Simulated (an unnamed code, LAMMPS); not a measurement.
**Crystalline C (diamond), 1000 atoms, one frame of classical dynamics at 1200 K, cell scaled from the potential's lattice parameter to the PBE one and held**

Cell 17.86 × 17.86 × 17.86 Å, C1000, 1000 atoms. Prepared with LAMMPS with Erhart-Albe potential (SiC_Erhart-Albe.tersoff): 30 ps at 1200 K at fixed volume, last frame. 

Reference forces: PBE, support functions at accuracy medium on the grid of 420 eV (unnamed code), root mean square 1.748 eV/Å, roughly 2.2 core-hours. Code of the cheap level: LAMMPS.

| level | force error, rms (eV/Å) | slope of its forces against PBE's |
|---|---|---|
| classical potential, Erhart-Albe potential (SiC_Erhart-Albe.tersoff) | [?] | 1.48 |

Q: Some entries are withheld; supply them.

A: 
- classical potential, Erhart-Albe potential (SiC_Erhart-Albe.tersoff), force error, rms (eV/Å): 0.902
